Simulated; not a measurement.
A (0001) superlattice of 8 layers of CdSe and 10 of MgTe (both in the wurtzite type), in-plane lattice that of CdSe; the cell holds Cd8Se8Mg10Te10 (MgTe held in this type, which need not be the stable form). The layers are 28.6 Å (CdSe) and 39.0 Å (MgTe) thick, and the averaged potential energy of an electron has a slope of +1.0 MV/cm × e in CdSe.

Calculation: PBE (plane waves to 420 eV, PAW). No spin–orbit coupling. Its k-point mesh 6×6×1, Fermi–Dirac width 0.01 eV.

Question: What slope would periodicity ask of MgTe if the potential steps at the two interfaces cancelled, and what drop builds up across CdSe?

Answer: The potential must return over a period, so the slope in MgTe is −(+1.0) × 28.6 / 39.0 = -0.7 MV/cm × e if the steps at the two interfaces cancel. The supercell shows -1.2, so they do not cancel here: the two polar interfaces are unlike, and the difference of their steps adds to the drop across MgTe. The drop across CdSe is 0.29 eV.
